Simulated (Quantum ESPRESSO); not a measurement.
**A self-consistent single point of MgZrF₆ (Fm-3m, 8 atoms in the cell) with Quantum ESPRESSO**

Computed with LDA (PZ), GBRV 1.5 ultrasoft (LDA) pseudopotentials (plane waves; Quantum ESPRESSO).

This input was run:

```fortran
&CONTROL
 calculation = 'scf',
 prefix = 'scf',
 outdir = './tmp/',
 pseudo_dir = './',
 tprnfor = .true.,
 tstress = .true.,
/
&SYSTEM
 ibrav = 2,
 A = 7.9760300000,
 nat = 8,
 ntyp = 3,
 ecutwfc = 40,
 ecutrho = 320,
 occupations = 'smearing',
 smearing = 'fermi-dirac',
 degauss = 0.000734986,
/
&ELECTRONS
 conv_thr = 1e-10,
/
ATOMIC_SPECIES
Mg    24.3050  mg_lda_v1.4.uspp.F.UPF
Zr    91.2240  zr_lda_v1.uspp.F.UPF
F     18.9984  f_lda_v1.4.uspp.F.UPF
ATOMIC_POSITIONS {bohr}
Mg   -7.5362561309    7.5362561309    7.5362561309
Zr    0.0000000000    0.0000000000    0.0000000000
F    -7.5362561309    3.8040006446    7.5362561309
F    -7.5362561309   11.2685116172    7.5362561309
F    -3.8040006446    7.5362561309    7.5362561309
F   -11.2685116172    7.5362561309    7.5362561309
F    -7.5362561309    7.5362561309    3.8040006446
F    -7.5362561309    7.5362561309   11.2685116172
K_POINTS {automatic}
6 6 6  0 0 0
```

Log, with long lists cut:

```
     G-vector sticks info
     --------------------
     sticks:   dense  smooth     PW     G-vecs:    dense   smooth      PW
     Sum        2515    1261    367                82723    29363    4645

     bravais-lattice index     =            2
     lattice parameter (alat)  =      15.0725  a.u.
     unit-cell volume          =     856.0457 (a.u.)^3
     number of atoms/cell      =            8
     number of atomic types    =            3
     number of electrons       =        64.00
     number of Kohn-Sham states=           38
     kinetic-energy cutoff     =      40.0000  Ry
     charge density cutoff     =     320.0000  Ry
     scf convergence threshold =      1.0E-10
     mixing beta               =       0.7000
     number of iterations used =            8  plain     mixing
     Exchange-correlation=  SLA  PZ   NOGX NOGC
                           (   1   1   0   0   0   0   0)

     crystal axes: (cart. coord. in units of alat)
               a(1) = (  -0.500000   0.000000   0.500000 )
               a(2) = (   0.000000   0.500000   0.500000 )
               a(3) = (  -0.500000   0.500000   0.000000 )

     reciprocal axes: (cart. coord. in units 2 pi/alat)
               b(1) = ( -1.000000 -1.000000  1.000000 )
               b(2) = (  1.000000  1.000000  1.000000 )
               b(3) = ( -1.000000  1.000000 -1.000000 )

     ./mg_lda_v1.4.uspp.F.UPF
     Pseudo is Ultrasoft, Zval = 10.0
     Using radial grid of  821 points,  7 beta functions with:
     Q(r) pseudized with  8 coefficients,  rinner =    1.200   1.200   1.200
                                                       1.200   1.200

     ./zr_lda_v1.uspp.F.UPF
     Pseudo is Ultrasoft + core correction, Zval = 12.0
     Using radial grid of  887 points,  6 beta functions with:
     Q(r) pseudized with  6 coefficients,  rinner =    1.200   1.200   1.200
                                                       1.200   1.200

     ./f_lda_v1.4.uspp.F.UPF
     Pseudo is Ultrasoft, Zval =  7.0
     Using radial grid of  799 points,  4 beta functions with:
     Q(r) pseudized with  8 coefficients,  rinner =    0.950   0.950   0.950

     atomic species   valence    mass     pseudopotential
     Mg               10.00    24.30500     Mg( 1.00)
     Zr               12.00    91.22400     Zr( 1.00)
     F                 7.00    18.99840     F ( 1.00)

     48 Sym. Ops., with inversion, found

   Cartesian axes

     site n.     atom                  positions (alat units)
         1        Mg     tau(   1) = (  -0.5000000   0.5000000   0.5000000  )
         2        Zr     tau(   2) = (   0.0000000   0.0000000   0.0000000  )
         3        F      tau(   3) = (  -0.5000000   0.2523800   0.5000000  )
         4        F      tau(   4) = (  -0.5000000   0.7476200   0.5000000  )
         5        F      tau(   5) = (  -0.2523800   0.5000000   0.5000000  )
         6        F      tau(   6) = (  -0.7476200   0.5000000   0.5000000  )
         7        F      tau(   7) = (  -0.5000000   0.5000000   0.2523800  )
         8        F      tau(   8) = (  -0.5000000   0.5000000   0.7476200  )

     number of k points=    16  Fermi-Dirac smearing, width (Ry)=  0.0007
                       cart. coord. in units 2pi/alat
        k(    1) = (   0.0000000   0.0000000   0.0000000), wk =   0.0092593
        k(    2) = (  -0.1666667   0.1666667  -0.1666667), wk =   0.0740741
        k(    3) = (  -0.3333333   0.3333333  -0.3333333), wk =   0.0740741
   [... 13 lines left out ...]

     Dense  grid:    82723 G-vectors     FFT dimensions: (  64,  64,  64)

     Smooth grid:    29363 G-vectors     FFT dimensions: (  45,  45,  45)

     Initial potential from superposition of free atoms

     starting charge      63.6980, renormalised to      64.0000

     negative rho (up, down):  6.125E-02 0.000E+00

     Self-consistent Calculation

     iteration #  1     ecut=    40.00 Ry     beta= 0.70
     Davidson diagonalization with overlap
     ethr =  1.00E-02,  avg # of iterations =  2.2

     negative rho (up, down):  6.362E-02 0.000E+00

     total energy              =    -516.39524948 Ry
     estimated scf accuracy    <       1.04663079 Ry

     iteration #  2     ecut=    40.00 Ry     beta= 0.70
     Davidson diagonalization with overlap
     ethr =  1.64E-03,  avg # of iterations =  3.8

     negative rho (up, down):  6.410E-02 0.000E+00

     total energy              =    -516.48174911 Ry
     estimated scf accuracy    <       1.95776684 Ry

     iteration #  3     ecut=    40.00 Ry     beta= 0.70
     Davidson diagonalization with overlap
     ethr =  1.64E-03,  avg # of iterations =  2.0

     negative rho (up, down):  6.457E-02 0.000E+00

     total energy              =    -516.90619286 Ry
     estimated scf accuracy    <       0.03466055 Ry

   [... 5 blocks of this kind left out ...]

     iteration #  9     ecut=    40.00 Ry     beta= 0.70
     Davidson diagonalization with overlap
     ethr =  9.08E-12,  avg # of iterations =  2.2

     negative rho (up, down):  6.548E-02 0.000E+00

     total energy              =    -516.91026623 Ry
     estimated scf accuracy    <          2.4E-10 Ry

     iteration # 10     ecut=    40.00 Ry     beta= 0.70
     Davidson diagonalization with overlap
     ethr =  3.81E-13,  avg # of iterations =  2.5

     negative rho (up, down):  6.548E-02 0.000E+00

     End of self-consistent calculation

          k = 0.0000 0.0000 0.0000 (  3695 PWs)   bands (ev):

   -70.1706 -46.5466 -37.6274 -37.6274 -37.6274 -25.1788 -25.1788 -25.1788
   -20.4203 -20.0689 -20.0689 -19.2758 -19.2758 -19.2758  -4.2676  -3.4611
    -3.4611  -3.0015  -3.0015  -3.0015  -2.6133  -2.6133  -2.6133  -1.2398
    -1.2398  -1.2398  -1.2236  -1.2236  -1.2236  -0.6212  -0.6212  -0.6212
     6.1903   6.1903   6.1903   6.8187  10.2195  10.2195

          k =-0.1667 0.1667-0.1667 (  3674 PWs)   bands (ev):

   -70.1706 -46.5466 -37.6274 -37.6274 -37.6274 -25.1827 -25.1784 -25.1784
   -20.3668 -20.0880 -20.0880 -19.3318 -19.2548 -19.2548  -4.1430  -3.5917
    -3.5917  -2.9936  -2.9184  -2.9184  -2.6456  -2.4191  -2.4191  -1.4104
    -1.3605  -1.3605  -1.2204  -1.2204  -1.2009  -0.6858  -0.6858  -0.6645
     6.2079   6.2312   6.2312   7.1229  10.1463  10.1463

   [... 14 blocks of this kind left out ...]

     the Fermi energy is     0.3146 ev

!    total energy              =    -516.91026623 Ry
     estimated scf accuracy    <          1.4E-11 Ry
     smearing contrib. (-TS)   =       0.00000000 Ry
     internal energy E=F+TS    =    -516.91026623 Ry

     The total energy is F=E-TS. E is the sum of the following terms:
     one-electron contribution =    -378.35037632 Ry
     hartree contribution      =     210.34308550 Ry
     xc contribution           =     -89.19354811 Ry
     ewald contribution        =    -259.70942731 Ry

     convergence has been achieved in  10 iterations

     negative rho (up, down):  6.548E-02 0.000E+00

     Forces acting on atoms (cartesian axes, Ry/au):

     atom    1 type  1   force =     0.00000000    0.00000000    0.00000000
     atom    2 type  2   force =     0.00000000    0.00000000    0.00000000
     atom    3 type  3   force =     0.00000000   -0.00967823    0.00000000
     atom    4 type  3   force =     0.00000000    0.00967823    0.00000000
     atom    5 type  3   force =     0.00967823    0.00000000    0.00000000
     atom    6 type  3   force =    -0.00967823    0.00000000    0.00000000
     atom    7 type  3   force =     0.00000000    0.00000000   -0.00967823
     atom    8 type  3   force =     0.00000000    0.00000000    0.00967823

     Total force =     0.023707     Total SCF correction =     0.000014

     negative rho (up, down):  6.548E-02 0.000E+00
          total   stress  (Ry/bohr**3)                   (kbar)     P=      -39.57
  -0.00026900  -0.00000000  -0.00000000          -39.57       -0.00       -0.00
  -0.00000000  -0.00026900   0.00000000           -0.00      -39.57        0.00
  -0.00000000   0.00000000  -0.00026900           -0.00        0.00      -39.57

   JOB DONE.
```

The run converged in 10 iterations.

The starting cell comes from a database of computed structures (which also holds hypothetical and non-ambient phases and stackings), without a prior relaxation at this level. With a pressure of about -4 GPa the cell is away from its equilibrium volume at this level.

Cost on one core of a shared machine: roughly 50 s.
